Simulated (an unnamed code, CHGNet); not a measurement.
For GaAsO4 (P3₁21, No. 152), the machine-learned potential CHGNet-r²SCAN (trained on r²SCAN data) gives:

- lattice parameter a = 4.907 Å
- lattice parameter c = 11.414 Å

Task: What does r²SCAN (PAW; the unnamed code) give for the same quantities?

Result: 
- lattice constant a: 5.000 Å (grows by 1.9 %)
- lattice parameter c: 11.438 Å (grows by 0.2 %)

Changes are worked out from the printed values.

Unless a cell is named, each level is at its own relaxed cell (CHGNet-r²SCAN 13.22, r²SCAN 13.76 Å³/atom).

Caveats: the relaxation could not lower the start's symmetry, so the cell can be a saddle point above a distorted one (CHGNet-r²SCAN, r²SCAN). The unnamed code's density-functional and Hartree–Fock values are scalar-relativistic unless marked +SOC, with PAW data made under PBE.
